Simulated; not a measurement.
wurtzite GaN, (0001) cell, strained to GaN -1.0% (held in plane at the lattice of GaN strained by -1 %): strain -1.00 and -1.00 % in plane, +0.45 % along the normal after relaxing.

```xyz
4
Lattice="3.1860 0.0000 0.0000 -1.5930 2.7591 0.0000 0.0000 0.0000 5.2670" Properties=species:S:1:pos:R:3 pbc="T T T"
Ga     0.0000     1.8394     0.0043
N      0.0000     1.8394     1.9761
Ga     1.5930     0.9197     2.6378
N      1.5930     0.9197     4.6096
```

Methods: PBE (plane waves to 420 eV, PAW); r2SCAN (plane waves to 500 eV, PAW); PBE with spin-orbit coupling (plane waves to 420 eV, PAW); HSE06 (plane waves to 420 eV, PAW); HSE06 with spin-orbit coupling (plane waves to 420 eV, PAW). Geometries and values that name no level are of the first. Values not marked SOC have no spin–orbit coupling; PBE gaps are too small against experiment. Its k-point mesh 12×12×6, Fermi–Dirac width 0.01 eV. HSE06 ran on meshes of its own (9×9×4, 6×6×3); its edges and gaps are taken over the mesh and over extra points off it, mostly where PBE has its edges.

All levels ran on one geometry.

```json
[
 {"level": "PBE", "mesh": "12×12×6", "gap (eV)": "1.76", "valence edge over the mean potential (eV)": "4.31", "conduction edge (eV)": "6.06"},
 {"level": "r2SCAN", "mesh": "12×12×6", "gap (eV)": "2.17", "valence edge over the mean potential (eV)": "4.03", "conduction edge (eV)": "6.20"},
 {"level": "HSE06", "mesh": "9×9×4", "gap (eV)": "[?]", "valence edge over the mean potential (eV)": "[?]", "conduction edge (eV)": "[?]"},
 {"level": "PBE+SOC", "mesh": "12×12×6", "gap (eV)": "1.75", "valence edge over the mean potential (eV)": "4.31", "conduction edge (eV)": "6.06"},
 {"level": "HSE06+SOC", "mesh": "6×6×3", "gap (eV)": "[?]", "valence edge over the mean potential (eV)": "[?]", "conduction edge (eV)": "[?]"}
]
```

What belongs in the gaps?


- HSE06, gap (eV): 3.00
- HSE06, valence edge over the mean potential (eV): 3.48
- HSE06, conduction edge (eV): 6.48
- HSE06+SOC, gap (eV): 3.00
- HSE06+SOC, valence edge over the mean potential (eV): 3.49
- HSE06+SOC, conduction edge (eV): 6.49
